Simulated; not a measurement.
One base run on Y2O3 (Ia-3, 40 atoms in the cell) and variants with one or two settings moved

```yaml
crystal:
  lattice:
    - [-5.23173, 5.23173, 5.23173]
    - [5.23173, -5.23173, 5.23173]
    - [5.23173, 5.23173, -5.23173]
  atoms:
    - { symbol: Y, position: [0.50000, 0.50000, 0.50000] }
    - { symbol: Y, position: [0.50000, 0.00000, 0.00000] }
    - { symbol: Y, position: [0.00000, 0.00000, 0.50000] }
    - { symbol: Y, position: [0.00000, 0.50000, 0.00000] }
    - { symbol: Y, position: [0.25000, 0.71650, 0.46650] }
    - { symbol: Y, position: [0.75000, 0.78350, 0.03350] }
    - { symbol: Y, position: [0.46650, 0.25000, 0.71650] }
    - { symbol: Y, position: [0.03350, 0.75000, 0.78350] }
    - { symbol: Y, position: [0.71650, 0.46650, 0.25000] }
    - { symbol: Y, position: [0.78350, 0.03350, 0.75000] }
    - { symbol: Y, position: [0.75000, 0.28350, 0.53350] }
    - { symbol: Y, position: [0.25000, 0.21650, 0.96650] }
    - { symbol: Y, position: [0.53350, 0.75000, 0.28350] }
    - { symbol: Y, position: [0.96650, 0.25000, 0.21650] }
    - { symbol: Y, position: [0.28350, 0.53350, 0.75000] }
    - { symbol: Y, position: [0.21650, 0.96650, 0.25000] }
    - { symbol: O, position: [0.53610, 0.77370, 0.54340] }
    - { symbol: O, position: [0.73030, 0.99270, 0.95660] }
    - { symbol: O, position: [0.76970, 0.72630, 0.26240] }
    - { symbol: O, position: [0.96390, 0.50730, 0.23760] }
    - { symbol: O, position: [0.54340, 0.53610, 0.77370] }
    - { symbol: O, position: [0.95660, 0.73030, 0.99270] }
    - { symbol: O, position: [0.26240, 0.76970, 0.72630] }
    - { symbol: O, position: [0.23760, 0.96390, 0.50730] }
    - { symbol: O, position: [0.77370, 0.54340, 0.53610] }
    - { symbol: O, position: [0.99270, 0.95660, 0.73030] }
    - { symbol: O, position: [0.72630, 0.26240, 0.76970] }
    - { symbol: O, position: [0.50730, 0.23760, 0.96390] }
    - { symbol: O, position: [0.46390, 0.22630, 0.45660] }
    - { symbol: O, position: [0.26970, 0.00730, 0.04340] }
    - { symbol: O, position: [0.23030, 0.27370, 0.73760] }
    - { symbol: O, position: [0.03610, 0.49270, 0.76240] }
    - { symbol: O, position: [0.45660, 0.46390, 0.22630] }
    - { symbol: O, position: [0.04340, 0.26970, 0.00730] }
    - { symbol: O, position: [0.73760, 0.23030, 0.27370] }
    - { symbol: O, position: [0.76240, 0.03610, 0.49270] }
    - { symbol: O, position: [0.22630, 0.45660, 0.46390] }
    - { symbol: O, position: [0.00730, 0.04340, 0.26970] }
    - { symbol: O, position: [0.27370, 0.73760, 0.23030] }
    - { symbol: O, position: [0.49270, 0.76240, 0.03610] }
```

Base run A: revPBE, PAW files made with PBE, self-consistent single point.

Its settings: kpoints.mp_grid.grid = 3 3 3; hamiltonian.xc = revpbe; hamiltonian.pseudopotentials = {kind: paw} (the program's default PAW files); scf.occupations.method = gaussian; scf.occupations.width = 0.1 eV.

The starting cell was generated: these elements placed on a structure prototype, without a prior relaxation; it need not be a known phase or ordering of this composition. Its lattice was rescaled by a random factor within 2.5 % of one. In the base run, with a pressure of about 12 GPa the cell is away from its equilibrium volume at this level. The program's pressure includes its estimate of the finite-basis (Pulay) stress.

ΔF is the free energy per atom less that of run A. A dash stands where there is no value to compare (another energy zero or no entropy term, no result, no spin, no clean gap, or a mesh too coarse for one). Total energies depend on the potentials, the functional and any Hubbard or dispersion term, so they are compared only between runs that share all of them.

Run A gave: pressure (GPa) 11.61; largest force (eV/Å) 0.472; gap on the mesh (eV) 4.480; k-points 4.

Runs:
- B: kpoints.mp_grid.grid: 3 3 3 → 2 2 2; kpoints.mp_grid.shift: default → 0.5 0.5 0.5
- C: hamiltonian.pseudopotentials: {kind: paw} (the program's default PAW files) → {kind: paw_fr}; magnetization.noncollinear: default → true; magnetization.spin_orbit: default → true [revPBE with spin-orbit coupling]
- D: hamiltonian.xc: revpbe → pbe [PBE]
- E: scf.occupations.method: gaussian → fermi_dirac; scf.occupations.width: 0.1 eV → 0.3 eV
- F: scf.mixing.algorithm: default (the program chose MSR1) → anderson; scf.mixing.beta: default → 0.02
- G: basis.precision: default → f64

Question: What does run B change against A?

Answer: The free energy stays essentially unchanged (within 1 meV/atom), the pressure stays at 11.61 GPa, the largest force stays at 0.472 eV/Å and the gap on the mesh goes from 4.480 to 4.908 eV.

Question: What does run D change against A?

Answer: The pressure goes from 11.61 to 9.00 GPa, the largest force moves little (0.472 to 0.466 eV/Å) and the gap on the mesh goes from 4.480 to 4.341 eV.

```json
[
 {"run": "A", "ΔF (meV/atom)": "0.00", "pressure (GPa)": "11.61", "largest force (eV/Å)": "0.472", "gap on the mesh (eV)": "4.480", "k-points": "4"},
 {"run": "B", "ΔF (meV/atom)": "-0.01", "pressure (GPa)": "11.61", "largest force (eV/Å)": "0.472", "gap on the mesh (eV)": "4.908", "k-points": "2"},
 {"run": "C", "ΔF (meV/atom)": "–", "pressure (GPa)": "11.60", "largest force (eV/Å)": "0.471", "gap on the mesh (eV)": "4.476", "k-points": "4"},
 {"run": "D", "ΔF (meV/atom)": "–", "pressure (GPa)": "9.00", "largest force (eV/Å)": "0.466", "gap on the mesh (eV)": "4.341", "k-points": "4"},
 {"run": "E", "ΔF (meV/atom)": "-0.04", "pressure (GPa)": "11.61", "largest force (eV/Å)": "0.472", "gap on the mesh (eV)": "4.480", "k-points": "4"},
 {"run": "F", "ΔF (meV/atom)": "0.00", "pressure (GPa)": "11.61", "largest force (eV/Å)": "0.472", "gap on the mesh (eV)": "4.479", "k-points": "4"},
 {"run": "G", "ΔF (meV/atom)": "0.00", "pressure (GPa)": "11.61", "largest force (eV/Å)": "0.472", "gap on the mesh (eV)": "4.480", "k-points": "4"}
]
```

Keys are those of the program.
